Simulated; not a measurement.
AlAs (F-43m), the program with r2SCAN with spin-orbit coupling, rigid bands: N_v = 2.39e19 cm⁻³ at 300 K and a hole conductivity mass of 0.593 mₑ.

Problem. For 1e17 holes per cm³ at 300 K, place the Fermi level, estimate the Seebeck coefficient of a parabolic band with constant τ, and give mobility and conductivity for τ = 20 fs.

Solution. The level lies k_BT ln(N_v/p) = 0.142 eV above the valence-band maximum. S ≈ +(k_B/e)[ln(N_v/p) + 5/2] = 687 μV/K, against 696 μV/K from the full bands (mean over directions). μ = eτ/m = 59.3 cm²/(V·s) and σ = peμ = 0.950 S/cm. τ is assumed, not computed.

Band transport and this doping are assumed; polarons and phonon drag are left out.
